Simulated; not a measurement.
**A computed series for W: point defects**

Take an 8-atom supercell of W in the bcc (W type) structure (space group Im-3m, No. 229; a = 3.184 Å) at its relaxed geometry as the base.

One neutral defect a cell, atoms relaxed at fixed cell.

Levels (PAW): PBE (420 eV, no spin-orbit coupling); PBEsol (420 eV, without spin-orbit coupling).

The base cell above is that of PBE; each level relaxes its own structures.

```tsv
case	pressure, PBE	pressure, PBEsol
Ir on a W site	-2.0 GPa	-2.6 GPa
Li interstitial (started 1.59 Å from the nearest host atom in PBE, 1.58 Å in PBEsol)	24.9 GPa	25.7 GPa
I on a W site	11.3 GPa	11.2 GPa
```

The two levels differ by at most about 0.8 GPa. They put the cases in the same order.

The cell is small, so the values are those of an ordered compound at a high defect concentration; dilute-limit values will differ. The final runs are not spin-polarised. Ir relaxes off the centre of its site, which lowers the symmetry to I4mm. All supercells use an 8×8×8 k-mesh, on which the defect-free PBEsol cell itself shows about -0.3 GPa, so differences of a few tenths of a GPa mean little.
